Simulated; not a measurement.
## SnO2, response to strain

Base system: SnO2 in the rutile structure (space group P4_2/mnm, No. 136; a = 4.7224 Å, c = 3.1903 Å). Axes: x, y, z lie along a, b, c of the conventional cell.

Strains are applied to the cell and any free atomic positions relax.

All numbers come from LDA, PAW, 420 eV (scalar-relativistic without spin-orbit coupling).

Candidates:
(a) uniaxial strain ε_xx = +3.00 %
(b) uniaxial strain ε_xx = +2.40 %
(c) uniaxial strain ε_xx = +1.80 %
(d) uniaxial strain ε_xx = +1.20 %
(e) uniaxial strain ε_xx = +0.60 %

Notes on the quantities. energy relative to the base: free energy F.

### Question
The base cell is relaxed, so the energy rises with the strain. By how many meV/atom does each strain raise it, with the other cell strains held at zero? List them lowest first.

### Answer
(e) uniaxial strain ε_xx = +0.60 % (+0.3 meV/atom), (d) uniaxial strain ε_xx = +1.20 % (+1.3 meV/atom), (c) uniaxial strain ε_xx = +1.80 % (+2.9 meV/atom), (b) uniaxial strain ε_xx = +2.40 % (+5.1 meV/atom), (a) uniaxial strain ε_xx = +3.00 % (+8.0 meV/atom)

Stability against distortions was not tested.
